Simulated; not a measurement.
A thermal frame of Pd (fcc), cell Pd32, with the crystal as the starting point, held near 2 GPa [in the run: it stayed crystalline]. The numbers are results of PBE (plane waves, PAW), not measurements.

```json
{
  "plane_wave_cutoff": "420 eV",
  "k-points": "2x2x2 mesh shifted by half a step",
  "spin": "not polarised; no spin-orbit coupling"
}
```

A check of the k-sampling: on the last frame of the same run a denser mesh moved the PBE forces by 0.022 eV/Å rms, the static pressure by -0.27 GPa and the free energy by -20 meV/atom.

```xyz
32
Lattice="7.8965 0.0000 0.0000 0.0000 7.8965 0.0000 0.0000 0.0000 7.8965" Properties=species:S:1:pos:R:3:forces:R:3 pbc="T T T"
Pd   -0.1262    0.3150   -0.1687   0.259  -0.651   0.238
Pd    0.0289    2.3025    1.7544  -0.459  -0.493   0.358
Pd    1.9390    0.2054    1.7991  -0.356   0.623  -0.197
Pd    1.9166    2.2763   -0.1242   0.437  -0.151  -0.419
Pd   -0.1034    0.2914    3.8338   0.350   0.484  -0.411
Pd   -0.1653    2.2232    5.9214   0.557   0.067  -0.892
Pd    1.9524    0.2844    5.7271  -0.492   0.605   0.385
Pd    1.9928    2.2986    3.6810  -0.383  -0.265   0.648
Pd    0.0468    4.2597   -0.2317  -1.044  -0.232   0.423
Pd   -0.0977    6.1087    1.7925  -0.094   0.668  -0.062
Pd    1.9535    4.3120    1.8578  -0.253  -0.733  -0.292
Pd    1.8404    6.1671   -0.1673   0.661   0.546  -0.004
Pd   -0.0565    4.1562    3.8040   0.145   0.290   0.110
Pd    0.0506    6.2133    5.7055  -0.979   0.279   0.215
Pd    1.8701    4.2922    5.7477   0.614  -0.753  -0.384
Pd    1.8867    6.3337    3.7324  -0.023  -0.945   0.303
Pd    3.8197    0.2552   -0.1608   0.017  -0.132   0.046
Pd    3.9263    2.2475    1.7869  -0.131   0.141   0.414
Pd    5.8277    0.2015    1.8455   0.040   0.246  -0.198
Pd    5.7591    2.1541   -0.1169   0.491   0.288  -0.217
Pd    3.8684    0.2700    3.8470   0.093   0.257  -1.134
Pd    3.9218    2.2789    5.7004  -0.567   0.083   0.265
Pd    5.7186    0.2248    5.6957   1.027   0.474   0.612
Pd    5.9263    2.2800    3.8458  -0.365  -0.214  -0.499
Pd    3.9731    4.2054   -0.2632  -0.689   0.084   0.593
Pd    3.8184    6.0846    1.7811   1.024   0.701  -0.034
Pd    5.9483    4.1508    1.7878  -0.523   0.403  -0.058
Pd    5.7949    6.2304   -0.2845   0.583  -0.159   0.786
Pd    3.9033    4.3163    3.8372   0.116  -0.434  -0.398
Pd    3.8591    6.2181    5.7216  -0.289  -0.256   0.201
Pd    5.8601    4.2592    5.7815   0.455  -0.042  -0.323
Pd    5.9129    6.2511    3.7799  -0.222  -0.778  -0.078
```

Question: At which temperature was this frame sampled?
(A) 510 K
(B) 180 K
(C) 870 K
(D) 300 K

Answer: D, 300 K. The rms force component is 0.47 eV/Å.
